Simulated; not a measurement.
Start from RhSi (space group Pnma, No. 62; a = 5.583 Å, b = 3.106 Å, c = 6.420 Å; a cell from a computed database, its experimental status unchecked).

Computed with PBE (plane waves to 420 eV, PAW, no spin-orbit coupling).

For the base:

* **Pressure**: 0.0 GPa

It is then changed as follows: the cell is scaled by 0.9971 in all directions, atoms relaxed at fixed cell.

Problem. Estimate the effect on the energy relative to the base and pressure.

Solution. The energy grows by 0.7 meV/atom; the pressure (mean of the normal stresses, compression positive) goes from zero to 1.8 GPa.

The cells carry an imposed strain or load. No phonon test of stability was made. The final runs are not spin-polarised.

The program is an electronic-structure code.
